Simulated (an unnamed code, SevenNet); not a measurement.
**Ladder of methods for the cohesive energy of antifluorite Na₂O**

Reference value: 3.05 ± 0.03 eV/atom (worked out here from tabulated enthalpies at 298 K, copied from a table, unchecked, brought to a static lattice with a Debye model, atoms in their spin–orbit ground levels; inputs from the CRC Handbook).

```json
[
 {"level (code)": "SevenNet-0", "value (eV/atom)": "2.95", "cell (Å³/atom)": "14.54", "error (eV/atom)": "-0.10"},
 {"level (code)": "SevenNet-l3i5", "value (eV/atom)": "2.92", "cell (Å³/atom)": "14.57", "error (eV/atom)": "-0.13"},
 {"level (code)": "LDA (unnamed code)", "value (eV/atom)": "3.51", "cell (Å³/atom)": "13.16", "error (eV/atom)": "+0.46"},
 {"level (code)": "PBE (unnamed code)", "value (eV/atom)": "2.96", "cell (Å³/atom)": "14.56", "error (eV/atom)": "-0.09"},
 {"level (code)": "PBEsol (unnamed code)", "value (eV/atom)": "3.12", "cell (Å³/atom)": "14.03", "error (eV/atom)": "+0.07"},
 {"level (code)": "r²SCAN (unnamed code)", "value (eV/atom)": "3.02", "cell (Å³/atom)": "13.85", "error (eV/atom)": "-0.03"},
 {"level (code)": "B3LYP (VWN-RPA form) (unnamed code)", "value (eV/atom)": "2.84", "cell (Å³/atom)": "14.08", "error (eV/atom)": "-0.21"},
 {"level (code)": "HSE06 (unnamed code)", "value (eV/atom)": "2.81", "cell (Å³/atom)": "13.93", "error (eV/atom)": "-0.24"},
 {"level (code)": "PBE0 (unnamed code)", "value (eV/atom)": "2.81", "cell (Å³/atom)": "13.92", "error (eV/atom)": "-0.24"},
 {"level (code)": "r²SCAN0 (unnamed code)", "value (eV/atom)": "2.86", "cell (Å³/atom)": "13.52", "error (eV/atom)": "-0.19"},
 {"level (code)": "r²SCANh (unnamed code)", "value (eV/atom)": "2.96", "cell (Å³/atom)": "13.71", "error (eV/atom)": "-0.09"},
 {"level (code)": "Hartree–Fock (unnamed code)", "value (eV/atom)": "1.64", "cell (Å³/atom)": "13.76", "error (eV/atom)": "-1.41"}
]
```

Leaving aside SevenNet-0 (doubt noted below), SevenNet-l3i5 (doubt noted below): Once the reference is moved by up to 0.20 eV/atom (a margin picked here for doubts on the reference and the settings) and values within 0.03 eV/atom count as equal, the nearest can be r²SCAN (-0.03 eV/atom), PBEsol (+0.07 eV/atom), PBE (-0.09 eV/atom), r²SCANh (-0.09 eV/atom), r²SCAN0 (-0.19 eV/atom), B3LYP (VWN-RPA form) (-0.21 eV/atom), HSE06 (-0.24 eV/atom) or PBE0 (-0.24 eV/atom). Farthest off among them: Hartree–Fock (-1.41 eV/atom).

Free atoms are spin-polarised, in the lowest state found; at levels without +SOC their spin–orbit coupling is left out.  SevenNet-0, SevenNet-l3i5: free atoms can lie outside what these potentials were trained on. Each level is taken at its own relaxed cell. Cutoffs and k meshes differ between the levels. The unnamed code's density-functional and Hartree–Fock values are scalar-relativistic unless marked +SOC, with PAW data made under PBE.

Machine-learned potentials (SevenNet-0, SevenNet-l3i5) are trained on DFT data: a solid inside that data is no test of them.

Differences are worked out from the printed values.

The unnamed code is a program for electronic structure.
